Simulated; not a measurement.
Starting geometry of a relaxation of a model of partly ordered Ti18O36 on rock-salt TiN (001), as a machine-learned potential (CHGNet) left it. It is a model cell: composition and starting density were chosen by hand.

```yaml
crystal:
  lattice:
    - [8.49380, 0.00000, 0.00000]
    - [0.00000, 8.49380, 0.00000]
    - [0.00000, 0.00000, 18.65944]
  atoms:
    - { symbol: N, position: [0.22172, 0.02750, 0.01411] }
    - { symbol: N, position: [0.97165, 0.27934, 0.02284] }
    - { symbol: N, position: [0.21987, 0.53111, 0.01433] }
    - { symbol: N, position: [0.97298, 0.77777, 0.02411] }
    - { symbol: N, position: [0.72531, 0.02622, 0.01503] }
    - { symbol: N, position: [0.47409, 0.27752, 0.01713] }
    - { symbol: N, position: [0.72248, 0.52733, 0.01933] }
    - { symbol: N, position: [0.47523, 0.77531, 0.02036] }
    - { symbol: N, position: [0.22382, 0.27167, 0.13163] }
    - { symbol: N, position: [0.97347, 0.02290, 0.13139] }
    - { symbol: N, position: [0.22407, 0.77169, 0.13032] }
    - { symbol: N, position: [0.97391, 0.52197, 0.13078] }
    - { symbol: N, position: [0.72329, 0.27088, 0.12999] }
    - { symbol: N, position: [0.47320, 0.02136, 0.12840] }
    - { symbol: N, position: [0.72345, 0.77171, 0.13020] }
    - { symbol: N, position: [0.47234, 0.52081, 0.12912] }
    - { symbol: N, position: [0.22378, 0.01526, 0.24493] }
    - { symbol: N, position: [0.97377, 0.26630, 0.24781] }
    - { symbol: N, position: [0.22342, 0.51524, 0.24599] }
    - { symbol: N, position: [0.97307, 0.76588, 0.24579] }
    - { symbol: N, position: [0.72379, 0.01497, 0.24459] }
    - { symbol: N, position: [0.47410, 0.26447, 0.24332] }
    - { symbol: N, position: [0.72340, 0.51534, 0.24424] }
    - { symbol: N, position: [0.47406, 0.76292, 0.24416] }
    - { symbol: N, position: [0.22167, 0.25808, 0.35621] }
    - { symbol: N, position: [0.97566, 0.01118, 0.35379] }
    - { symbol: N, position: [0.22211, 0.76095, 0.35547] }
    - { symbol: N, position: [0.97523, 0.51047, 0.35576] }
    - { symbol: N, position: [0.72496, 0.25666, 0.35782] }
    - { symbol: N, position: [0.47142, 0.00767, 0.35117] }
    - { symbol: N, position: [0.72539, 0.76002, 0.35995] }
    - { symbol: N, position: [0.46901, 0.50489, 0.35654] }
    - { symbol: Ti, position: [0.97479, 0.02503, 0.02021] }
    - { symbol: Ti, position: [0.21621, 0.27865, 0.02127] }
    - { symbol: Ti, position: [0.96867, 0.52705, 0.01909] }
    - { symbol: Ti, position: [0.22331, 0.78105, 0.01858] }
    - { symbol: Ti, position: [0.47230, 0.01845, 0.01707] }
    - { symbol: Ti, position: [0.72867, 0.28217, 0.01673] }
    - { symbol: Ti, position: [0.47625, 0.53167, 0.01571] }
    - { symbol: Ti, position: [0.72466, 0.77119, 0.01760] }
    - { symbol: Ti, position: [0.97215, 0.27257, 0.13362] }
    - { symbol: Ti, position: [0.22416, 0.02165, 0.13045] }
    - { symbol: Ti, position: [0.97284, 0.77151, 0.13287] }
    - { symbol: Ti, position: [0.22404, 0.52185, 0.13030] }
    - { symbol: Ti, position: [0.47499, 0.27211, 0.12960] }
    - { symbol: Ti, position: [0.72342, 0.02131, 0.13017] }
    - { symbol: Ti, position: [0.47483, 0.76948, 0.13125] }
    - { symbol: Ti, position: [0.72274, 0.52122, 0.13217] }
    - { symbol: Ti, position: [0.97486, 0.01788, 0.24436] }
    - { symbol: Ti, position: [0.22282, 0.26622, 0.24427] }
    - { symbol: Ti, position: [0.97609, 0.51506, 0.24478] }
    - { symbol: Ti, position: [0.22344, 0.76491, 0.24357] }
    - { symbol: Ti, position: [0.47285, 0.01467, 0.24116] }
    - { symbol: Ti, position: [0.72471, 0.26432, 0.24492] }
    - { symbol: Ti, position: [0.47140, 0.51330, 0.24414] }
    - { symbol: Ti, position: [0.72374, 0.76639, 0.24513] }
    - { symbol: Ti, position: [0.98119, 0.25631, 0.36443] }
    - { symbol: Ti, position: [0.22495, 0.01066, 0.35821] }
    - { symbol: Ti, position: [0.97821, 0.76382, 0.35671] }
    - { symbol: Ti, position: [0.21513, 0.51003, 0.36210] }
    - { symbol: Ti, position: [0.46606, 0.25309, 0.35424] }
    - { symbol: Ti, position: [0.72106, 0.00754, 0.35554] }
    - { symbol: Ti, position: [0.46704, 0.76263, 0.35500] }
    - { symbol: Ti, position: [0.73036, 0.51158, 0.35341] }
    - { symbol: Ti, position: [0.46254, 0.26840, 0.90747] }
    - { symbol: Ti, position: [0.71926, 0.76413, 0.47613] }
    - { symbol: Ti, position: [0.12295, 0.28819, 0.74779] }
    - { symbol: Ti, position: [0.48262, 0.34847, 0.64671] }
    - { symbol: Ti, position: [0.73659, 0.31842, 0.79067] }
    - { symbol: Ti, position: [0.19947, 0.03315, 0.89668] }
    - { symbol: Ti, position: [0.46414, 0.49745, 0.46590] }
    - { symbol: Ti, position: [0.85495, 0.66661, 0.84403] }
    - { symbol: Ti, position: [0.72693, 0.26837, 0.46715] }
    - { symbol: Ti, position: [0.21291, 0.50175, 0.57837] }
    - { symbol: Ti, position: [0.45978, 0.03928, 0.52239] }
    - { symbol: Ti, position: [0.94138, 0.20679, 0.57931] }
    - { symbol: Ti, position: [0.11450, 0.85600, 0.52346] }
    - { symbol: Ti, position: [0.58353, 0.75205, 0.63745] }
    - { symbol: Ti, position: [0.21168, 0.57269, 0.90316] }
    - { symbol: Ti, position: [0.74668, 0.03275, 0.90858] }
    - { symbol: Ti, position: [0.87047, 0.97945, 0.72997] }
    - { symbol: Ti, position: [0.45310, 0.52552, 0.79612] }
    - { symbol: O, position: [0.45637, 0.50071, 0.57566] }
    - { symbol: O, position: [0.23262, 0.50445, 0.80463] }
    - { symbol: O, position: [0.46890, 0.04517, 0.90664] }
    - { symbol: O, position: [0.49069, 0.61118, 0.70581] }
    - { symbol: O, position: [0.49475, 0.72204, 0.45995] }
    - { symbol: O, position: [0.23666, 0.49827, 0.47619] }
    - { symbol: O, position: [0.70326, 0.90518, 0.68205] }
    - { symbol: O, position: [0.74309, 0.80183, 0.90167] }
    - { symbol: O, position: [0.73424, 0.22732, 0.57008] }
    - { symbol: O, position: [0.44339, 0.52571, 0.90647] }
    - { symbol: O, position: [0.69002, 0.54545, 0.81470] }
    - { symbol: O, position: [0.22043, 0.79331, 0.90480] }
    - { symbol: O, position: [0.44931, 0.86974, 0.58595] }
    - { symbol: O, position: [0.98472, 0.15460, 0.68815] }
    - { symbol: O, position: [0.23427, 0.27546, 0.91603] }
    - { symbol: O, position: [0.66621, 0.99193, 0.47459] }
    - { symbol: O, position: [0.18428, 0.12192, 0.79901] }
    - { symbol: O, position: [0.94342, 0.38457, 0.78417] }
    - { symbol: O, position: [0.97811, 0.03359, 0.91061] }
    - { symbol: O, position: [0.72992, 0.69815, 0.57101] }
    - { symbol: O, position: [0.16555, 0.70437, 0.59090] }
    - { symbol: O, position: [0.94294, 0.79974, 0.77648] }
    - { symbol: O, position: [0.26935, 0.37474, 0.67760] }
    - { symbol: O, position: [0.66862, 0.33057, 0.69860] }
    - { symbol: O, position: [0.26774, 0.98655, 0.47633] }
    - { symbol: O, position: [0.70523, 0.26748, 0.90600] }
    - { symbol: O, position: [0.48915, 0.25466, 0.46434] }
    - { symbol: O, position: [0.95653, 0.77483, 0.46657] }
    - { symbol: O, position: [0.98161, 0.55954, 0.90799] }
    - { symbol: O, position: [0.01283, 0.99479, 0.57436] }
    - { symbol: O, position: [0.02704, 0.40225, 0.59051] }
    - { symbol: O, position: [0.43063, 0.17051, 0.59954] }
    - { symbol: O, position: [0.48866, 0.31068, 0.80368] }
    - { symbol: O, position: [0.95034, 0.23068, 0.47130] }
    - { symbol: O, position: [0.76790, 0.08895, 0.79973] }
    - { symbol: O, position: [0.71009, 0.49319, 0.46248] }
```

Computed with PBE, scalar-relativistic without spin-orbit coupling (plane waves to 420 eV, PAW). Sampling: a 2×2×1 Γ-centred mesh; Fermi-Dirac width 0.1 eV; no spin polarisation. The cell may change along c alone.

Neighbours within N-N 1.70 Å, N-Ti 2.42 Å, N-O 1.64 Å, Ti-Ti 3.12 Å, Ti-O 2.54 Å, O-O 1.58 Å count as bonded. Two cations that share two anions don't count as bonded, nor two that share one unless they lie closer than Ti-Ti 3.04 Å.

Q: What does the relaxation do?

A: The energy falls by 11 meV/atom in 31 steps, and the largest force component goes from 0.63 to 0.028 eV/Å. The calculation finished and met its thresholds. The volume changes by +2.6 %, to 1381.3 Å³ (the energy change holds a step of up to some meV/atom where a fresh plane-wave basis is taken at the new cell). Stress components of up to 1.7 GPa stay. Mean coordination at one set of cut-offs (metal atoms count anions alone where O, N, F or Cl are present; crystal and film together): N 5.72 to 5.72, Ti 5.70 to 5.64, O 2.83 to 2.75.

Q: Which 12 atoms move most, and how (Å, apart from the cell's own change and a common shift)?

A: 
```csv
atom,dx,dy,dz
O96,0.20,-0.83,0.21
O105,0.34,-0.73,0.36
Ti67,0.07,-0.74,-0.05
O100,0.17,-0.54,-0.12
O84,0.28,0.48,0.11
Ti76,0.08,0.24,-0.48
O113,0.49,-0.19,0.06
O91,0.12,0.48,-0.18
O99,0.16,-0.40,0.25
Ti81,-0.11,-0.37,0.22
Ti74,-0.01,0.25,-0.37
O89,-0.05,-0.40,0.17
```
